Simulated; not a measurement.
HgTe, response to strain

Consider HgTe in the zinc blende structure (space group F-43m, No. 216; a = 6.5728 Å).

Strains are applied to the cell and any free atomic positions relax.

Method: r2SCAN (PAW; 500 eV plane waves; no spin-orbit coupling).

Candidates:
(a) isotropic strain −1.00 %
(b) isotropic strain −2.50 %
(c) isotropic strain −0.50 %
(d) isotropic strain −2.00 %

Notes on the quantities. energy relative to the base: free energy F.

Q: Order them by energy relative to the base, highest first.

A: (b) isotropic strain −2.50 % (+28 meV/atom), (d) isotropic strain −2.00 % (+17 meV/atom), (a) isotropic strain −1.00 % (+4.2 meV/atom), (c) isotropic strain −0.50 % (+1.0 meV/atom)

No phonon test of stability was made. The final runs are not spin-polarised.
